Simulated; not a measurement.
Starting structure for a constructed model of the (0001) surface of hcp Ti, a pseudomorphic layer of Pt in the host's stacking (bottom of the slab: a bare face, its two planes held).

```xyz
7
Lattice="2.9386 0.0000 0.0000 -1.4693 2.5449 0.0000 0.0000 0.0000 30.5000" Properties=species:S:1:pos:R:3 pbc="T T T"
Ti     1.4693     0.8483     8.1503
Ti     0.0000     1.6966    10.4761
Ti     1.4693     0.8483    12.8018
Ti     0.0000     1.6966    15.1276
Ti     1.4693     0.8483    17.4534
Ti     0.0000     1.6966    19.7791
Pt     1.4693     0.8483    22.3497
```

Method: PBE (plane waves to 420 eV, PAW).

Set-up: 7 atoms, 14.2 Å thick at the start; mesh 15x15x1; 0.1 eV smearing; dipole correction on; 2 atoms held, the rest relaxed; start symmetry kept, larger cells not searched; no spin, no spin-orbit, no U. Held atoms (counted from 1): 1, 2.

**Question.** Which atoms move most when this structure relaxes, how far, and what energy is gained?

**Answer.** the energy falls by 0.68 eV. In PBE it lies 0.07 eV a 1x1 cell over the lowest computed structure of the same composition (a pseudomorphic layer of Pt in the other hollow). Moves over a fifth of the largest (Å, atoms counted from 1):

```tsv
atom	Δx	Δy	Δz
Pt7	0.00	0.00	-0.52
```

Path of the relaxation:

| step | E − E_final (eV) | largest force component (eV/Å) |
|---|---|---|
| 1 | 0.679 | 1.892 |
| 2 | 0.162 | 1.145 |
| 3 | 0.039 | 0.667 |
| 4 | 0.002 | 0.168 |
| 5 | 0.000 | 0.011 |
| 6 | 0.000 | 0.011 |
